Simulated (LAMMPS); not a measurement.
Size series of Si (diamond structure), shape sphere, heated very fast (kelvins per picosecond) in steps.

All values are model results, not measurements: classical MD, pair style tersoff, file SiC_Erhart-Albe.tersoff; code LAMMPS.

| atoms | melting temperature | energy above bulk (0 K, before heating) | surface mobile from |
|---|---|---|---|
| 87 | - | 0.746 eV/atom | no clear onset (a passing burst at 1366 K, as the particle loses its diamond order) |
| 175 | - | 0.551 eV/atom | 1822 K |
| 705 | about 2250 K (steps of 51 K) | 0.358 eV/atom | 2176 K |
| 1683 | about 2400 K (steps of 51 K) | 0.292 eV/atom | 2176 K |

Caution (2 of the 4 rows): the potential energy dips on heating as the particle rearranges, so no melting point is read from it. The two melting temperatures given belong to this potential and this heating rate: both lie far above the measured melting point of bulk silicon.
